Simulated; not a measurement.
BN (model structure, started from the rocksalt type, Fm-3m, No. 225, 2 atoms in the cell), treated with HSE06 form with 10 % exact exchange (PAW).

Numerical settings: plane-wave cutoff 460 eV, 12×12×12 k mesh, Fermi–Dirac smearing 0.01 eV, scalar-relativistic PAW data made under PBE.

Cell (relaxed with PBEsol):

```
BN
1.0
    0.00000     1.74129     1.74129
    1.74129     0.00000     1.74129
    1.74129     1.74129     0.00000
N B
1 1
Direct
  0.00000   0.00000   0.00000
  0.50000   0.50000   0.50000
```

Question: Predict the band gap, smallest direct gap on the k points sampled and direct gap at Γ.

Answer: 
* **band gap**: 1.64 eV (on the SCF k mesh) (indirect)
* **smallest direct gap on the k points sampled**: 6.44 eV
* **direct gap at Γ**: 10.99 eV

Note: the relaxation could raise the start's symmetry but not lower it, so the cell can be a saddle point; cell and atoms aren't relaxed at this level (pressure 2.0 GPa).

Computed values are for the static lattice.

It cost around 90 core-seconds (rough) of CPU time.

A model structure was made by putting elements into a prototype or built by hand; it is no filed structure, need not be a known phase, and can be a saddle point held by its symmetry.

The program is a first-principles code.
